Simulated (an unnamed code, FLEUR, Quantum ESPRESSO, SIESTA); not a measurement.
Code comparison for SrTe (Fm-3m, 2 atoms in the cell)

Self-consistent single point.

```xyz
2
Lattice="0.0000 3.3360 3.3360 3.3360 0.0000 3.3360 3.3360 3.3360 0.0000" Properties=species:S:1:pos:R:3 pbc="T T T"
Sr     0.0000     0.0000     0.0000
Te     3.3360     3.3360     3.3360
```

Shared settings, as the unnamed code writes them: kpoints.mp_grid.grid = 9 9 9; magnetization.spin_orbit = true; scf.occupations.method = fermi_dirac; scf.occupations.width = 0.0007 Ry. Potentials and cutoffs stand in the table.

```
code                                                                                                                                                                   model  pressure (GPa)  gap on the mesh (eV)           cutoff
----------------  ----------------------------------------------------------------------------------------------------------------------------------------------------------  --------------  --------------------  ---------------
SIESTA            GGA PBE with spin-orbit coupling, numerical atomic orbitals DZP, PseudoDojo PBE fully relativistic norm-conserving potentials (rewritten from UPF to PSML)               –                 2.482      grid 300 Ry
unnamed                                                                                                                      PBE with spin-orbit coupling, default PAW files            0.70                 1.487          30.9 Ry
FLEUR                                                              PBE, all-electron FLAPW (FLEUR), scalar-relativistic valence with spin-orbit coupling in second variation               –                 1.493  Kmax 3.8 1/bohr
Quantum ESPRESSO                                                              PBE, spin-orbit coupling, PseudoDojo fully relativistic norm-conserving (PBE) pseudopotentials            0.71                 1.485            80 Ry
```

A dash marks a value that a program does not give, or that is left out as unsure.

Gaps are read on the mesh.

The spread over the programs that give each value: pressure within 0.01 GPa; gap on the mesh within 0.997 eV.

SIESTA uses small atom-centred bases, whose incompleteness enters pressures, forces and empty levels differently from a plane-wave cutoff. FLEUR treats all electrons, but the usual bases taken here (sphere radii, linearisation, local orbitals, empty states) were not tested for convergence, so the values are no reference for the others. In the gap, SIESTA (by 0.996) lies more than 0.12 eV from the median of the plane-wave programs. This is an artefact of its basis: the DZP set for Sr has no 4d orbitals, from which the lowest conduction states of SrTe are mainly built, so these states come out too high.

The starting cell has typed, rounded lattice constants, without a prior relaxation at this level. Its lattice was rescaled by a random factor within 2.5 % of one.

Left out of this page: Elk (with a known weakness of the program).

Keys are those of the unnamed code.
